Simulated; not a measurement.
The reference is PtTe2 (space group P-3m1, No. 164; a = 4.0523 Å, c = 5.0964 Å; layered).

Structures relaxed with PBE-D3(BJ)/PAW, no spin-orbit coupling.

Base:

Simulated powder pattern, Cu Kα, λ = 1.54184 Å (kinematic, ideal powder, no thermal factors, no anomalous dispersion; the 10 strongest lines at most, above 2 %, up to 2θ = 90°):

```json
[
 {"2θ (°)": "17.40", "I/Imax (%)": "21", "hkl": "(001)"},
 {"2θ (°)": "30.94", "I/Imax (%)": "100", "hkl": "(011)"},
 {"2θ (°)": "43.91", "I/Imax (%)": "44", "hkl": "(102)"},
 {"2θ (°)": "44.73", "I/Imax (%)": "40", "hkl": "(110)"},
 {"2θ (°)": "48.34", "I/Imax (%)": "9.6", "hkl": "(111)"},
 {"2θ (°)": "55.38", "I/Imax (%)": "19", "hkl": "(201)"},
 {"2θ (°)": "60.55", "I/Imax (%)": "11", "hkl": "(103)"},
 {"2θ (°)": "64.48", "I/Imax (%)": "14", "hkl": "(022)"},
 {"2θ (°)": "73.82", "I/Imax (%)": "17", "hkl": "(121)"},
 {"2θ (°)": "81.87", "I/Imax (%)": "15", "hkl": "(212)"}
]
```

After one change:

Simulated powder pattern, Cu Kα, λ = 1.54184 Å (kinematic, ideal powder, no thermal factors, no anomalous dispersion; the 10 strongest lines at most, above 2 %, up to 2θ = 90°):

| 2θ (°) | I/Imax (%) |
|---|---|
| 17.45 | 21 |
| 30.98 | 100 |
| 44.01 | 44 |
| 44.77 | 40 |
| 48.40 | 9.5 |
| 55.44 | 19 |
| 60.71 | 11 |
| 64.58 | 14 |
| 73.90 | 17 |
| 82.00 | 15 |

### Question
Which change produced these results?
A) pressure −1 GPa
B) pressure 10 GPa
C) pressure −2 GPa
D) pressure 0.3 GPa

### Answer
D, pressure 0.3 GPa. Its volume per atom is 24.05 Å³ against 24.16 Å³, and its space group is P-3m1 (No. 164).

Load acts through the strain it causes; cell and atoms are relaxed under it. Stability against distortions was not tested. Competing high-pressure phases were not computed. The final runs are not spin-polarised.
